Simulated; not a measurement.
Subject: the surface energy of the TaC(100) slab, the mean of its two faces. Reaction: 6 TaC (rock salt) → cell A.

Cell A: a slab of TaC (rock salt, Fm-3m) cut along (100), 12 atoms, oblique cell of 3.16 × 4.48 Å (10.0 Å²), symmetry P4/nmm, 11.3 Å thick under 16 Å of vacuum, in-plane vectors held at the crystal's; planes from bottom to top: TaC × 6; all atoms within 0.5 Å of the crystal's sites, so no reconstruction; spin state with PBE: run without spin, k-point mesh 13×9×1.
```
CELL_PARAMETERS angstrom
      3.16485     0.00000     0.00000
     -3.16485     3.16485     0.00000
      0.00000     0.00000    27.18942
ATOMIC_POSITIONS crystal
  C  0.00000 0.00000 0.29206
  C  0.00000 0.50000 0.37585
  C  0.00000 0.00000 0.45984
  C  0.00000 0.50000 0.54016
  C  0.00000 0.00000 0.62415
  C  0.00000 0.50000 0.70794
  Ta 0.00000 0.00000 0.37813
  Ta 0.00000 0.50000 0.29943
  Ta 0.00000 0.00000 0.54228
  Ta 0.00000 0.50000 0.45772
  Ta 0.00000 0.00000 0.70057
  Ta 0.00000 0.50000 0.62187
```

Reference: TaC (rock salt, Fm-3m), 2 atoms in the cell, a perfect crystal on lattice vectors that match the other cells', k-point mesh 13×9×13 on the run's own vectors.

All numbers come from an electronic-structure code, plane waves with PAW, the program's default PAW set, cutoff 420 eV, 500 eV for r2SCAN. The structures are at rest with PBE, within the held lattices; other levels are single points on them. Neutral cells; Fermi-Dirac smearing of at most 0.05 eV in the solids, energies taken to zero width. The lattices are those relaxed with PBE, so at other levels the solids can be strained, which adds to the spread. A dispersion term (D3(BJ), or D4 for r2SCAN) was computed beside these levels and is taken off wherever the name lacks it. No zero-point or thermal terms. No structure search was made; lower ones may exist. Spin-orbit coupling is left out. No correction for cell size.

Predict the value from PBE.

1.48 J/m², for 6 TaC (rock salt) → cell A.

List the value at the remaining levels and say how far they part.


```tsv
Functional	value (J/m²)	less PBE
r2SCAN	1.62	0.14
```

The levels span 0.14 J/m², from PBE (1.48) to r2SCAN (1.62).
